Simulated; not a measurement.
Starting structure for a constructed model of the (111)A surface of zinc-blende ZnSe, Zn-terminated, 2x2 In adatom at T4 (bottom of the slab: 2 H on 4 bottom sites).

```xyz
35
Lattice="8.1098 0.0000 0.0000 -4.0549 7.0233 0.0000 0.0000 0.0000 30.5000" Properties=species:S:1:pos:R:3 pbc="T T T"
Se     0.0000     0.0000     9.7088
Se     4.0549     0.0000     9.7088
Se    -2.0275     3.5117     9.7088
Se     2.0275     3.5117     9.7088
Zn     2.0275     1.1706    10.5365
Zn     6.0824     1.1706    10.5365
Zn     0.0000     4.6822    10.5365
Zn     4.0549     4.6822    10.5365
Se     2.0275     1.1706    13.0196
Se     6.0824     1.1706    13.0196
Se     0.0000     4.6822    13.0196
Se     4.0549     4.6822    13.0196
Zn     0.0000     2.3411    13.8473
Zn     4.0549     2.3411    13.8473
Zn    -2.0275     5.8528    13.8473
Zn     2.0275     5.8528    13.8473
Se     0.0000     2.3411    16.3304
Se     4.0549     2.3411    16.3304
Se    -2.0275     5.8528    16.3304
Se     2.0275     5.8528    16.3304
Zn     0.0000     0.0000    17.1581
Zn     4.0549     0.0000    17.1581
Zn    -2.0275     3.5117    17.1581
Zn     2.0275     3.5117    17.1581
Se     0.0000     0.0000    19.6412
Se     4.0549     0.0000    19.6412
Se    -2.0275     3.5117    19.6412
Se     2.0275     3.5117    19.6412
Zn     2.0275     1.1706    20.4689
Zn     6.0824     1.1706    20.4689
Zn     0.0000     4.6822    20.4689
Zn     4.0549     4.6822    20.4689
H      0.0000     0.0000     8.1388
H      2.0275     3.5117     8.1388
In     4.0549     0.0000    22.3612
```

These are PBE (plane waves to 420 eV, PAW) values and carry that method's errors.

Model: 35-atom slab, 14.2 Å thick at the start with caps and adatoms, 3x3x1 mesh, Fermi-Dirac 0.025 eV, dipole correction, 8 atoms held, the rest relaxed; start symmetry kept, larger cells not searched; spin-polarised, no spin-orbit, no U. Held atoms (counted from 1): 9, 10, 11, 12, 13, 14, 15, 16.

Which atoms move most when this structure relaxes, how far, and what energy is gained?

the energy falls by 1.89 eV; 1 In–Se, 1 In–Zn bonds broke. The run ends with a moment of 0.8 μB a cell, a value that depends on the mesh. In PBE it is, or lies within 0.01 eV a 1x1 cell of, the lowest of the 2 structures of its composition computed so far; subsurface sites and larger cells were not tried. Moves over a fifth of the largest (Å, atoms counted from 1):

| atom | Δx | Δy | Δz |
|---|---|---|---|
| In35 | 0.79 | -0.46 | 0.47 |
| Zn29 | 0.02 | -0.01 | -0.72 |
| Zn32 | 0.07 | -0.04 | -0.61 |
| Zn30 | -0.14 | 0.02 | 0.48 |
| Zn31 | -0.09 | 0.11 | 0.48 |
| H33 | 0.05 | -0.03 | 0.33 |
| H34 | 0.05 | -0.03 | 0.33 |
| Zn6 | -0.22 | 0.13 | -0.01 |
| Zn7 | -0.23 | 0.13 | -0.01 |
| Se1 | -0.02 | 0.01 | 0.24 |
| Se4 | -0.02 | 0.01 | 0.24 |
| Se2 | 0.02 | -0.01 | -0.22 |
| Se3 | 0.02 | -0.01 | -0.22 |
| Zn5 | 0.18 | -0.11 | 0.00 |
| Zn8 | 0.18 | -0.11 | 0.01 |

Path of the relaxation:

```csv
step,E − E_final (eV)
1,1.887
3,0.384
5,0.231
7,0.157
10,0.033
12,0.002
14,0.000
16,0.000
```
